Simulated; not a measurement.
# ZnO: strain tensor (xx, yy, zz, yz, xz, xy) = (+2.03, −1.95, −0.35, −0.81, −1.99, +0.32) %

The parent structure is ZnO in the wurtzite structure (space group P6_3mc, No. 186; a = 3.235 Å, c = 5.211 Å). Axes: x lies along a and z along c of the hexagonal cell.

The change: the symmetric strain tensor [0.0203 0.0032 -0.0198; 0.0032 -0.0195 -0.0081; -0.0198 -0.0081 -0.0035]; the atoms relax in the strained cell.

All numbers come from r2SCAN, PAW, 500 eV (spin-orbit coupling left out), earlier PAW set. k-mesh 12×12×7 (Γ-centred); smearing 0.05 eV (Fermi–Dirac).

```tsv
quantity	base	changed	shift
volume per atom	11.81 Å³	11.77 Å³	-0.04 Å³
shortest interatomic distance	1.970 Å	1.969 Å	-0.001 Å
energy relative to the base (free energy F)	0 meV/atom	+5.1 meV/atom	+5.1 meV/atom
pressure (mean of the normal stresses, compression positive)	0.00 GPa	0.27 GPa	+0.27 GPa
band gap	1.23 eV	1.20 eV	-0.037 eV
gap character	direct at Γ	direct at Γ	–
electron mass (principal values)	0.19 mₑ (at Γ)	0.19 mₑ (at Γ)	–
hole mass (principal values)	–	0.22, 2.5, 3.0 mₑ (at Γ)	–
valence-band top at Γ (three highest levels, from the VBM)	0.00, 0.00, -0.10 eV	0.00, -0.05, -0.18 eV	–
largest internal atomic displacement	–	0.032 Å	–
stress (xx, yy, zz, yz, xz, xy; compression positive)	–	(-1.48, 1.67, 0.61, 0.59, 1.64, -0.34) GPa	–
```

Final structure:

```
ZnO
1.0
    3.30091     0.01035    -0.06422
   -1.64149     2.74199     0.00942
   -0.10344    -0.04221     5.19305
Zn O
2 2
Direct
  0.66570   0.33673   0.00286
  0.32538   0.65972   0.50284
  0.67623   0.34382   0.62239
  0.33269   0.65973   0.12231
```

Cost of the whole job for the changed cell (relaxation, final SCF and bands): around 10 core-minutes (rough).

Effective masses come from finite differences of ±0.01 Å⁻¹. One number stands for values within 4 % of each other. Stability against distortions was not tested. Labels are those of the standard path for the cell's own space group.
